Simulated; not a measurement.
Band-edge transport in semiconductors and insulators: CuI (F-43m) under several functionals (unnamed code without spin-orbit coupling). The PBE cell:

```cif
data_Cu4I4
_chemical_formula_sum 'Cu4 I4'
_space_group_name_H-M_alt 'F-43m'
_space_group_IT_number 216
_space_group_name_Hall 'F -4 2 3'
_cell_length_a 6.07894
_cell_length_b 6.07894
_cell_length_c 6.07894
_cell_angle_alpha 90.000
_cell_angle_beta 90.000
_cell_angle_gamma 90.000
loop_
_atom_site_label
_atom_site_type_symbol
_atom_site_symmetry_multiplicity
_atom_site_Wyckoff_symbol
_atom_site_fract_x
_atom_site_fract_y
_atom_site_fract_z
_atom_site_occupancy
Cu1 Cu 4 d 0.75000 0.75000 0.75000 1
I1 I 4 a 0.00000 0.00000 0.00000 1
```
(The calculation used a cell of 2 atoms; values per cell refer to that cell.)

```csv
Functional,cell relaxed with,volume (Å³/atom),band gap,electron conductivity mass,hole conductivity mass,"Seebeck coefficient, n-type 1e19 cm⁻³"
PBE,PBE,28.08,1.10 eV,0.166 mₑ,0.86 mₑ,-98 μV/K
PBEsol,PBEsol,26.19,1.18 eV,0.156 mₑ,0.73 mₑ,-93 μV/K
r2SCAN,PBEsol,26.19,1.80 eV,0.194 mₑ,0.77 mₑ,-111 μV/K
```

For the band gap, PBE gives 1.10 eV and r2SCAN 1.80 eV: PBE lies 39 % below.

The PBE and r2SCAN rows stand on cells whose volumes differ by 7.2 %, so the difference holds the effect of the cell as well as that of the functional.

Masses are for dilute carriers at 300 K, harmonic means over directions unless an axis is named. Seebeck coefficients are for the stated density at 300 K, with one relaxation time for all states and whether or not that doping can be reached. Spin-orbit coupling is left out; without it the gap and masses of crystals with these elements can be far off.
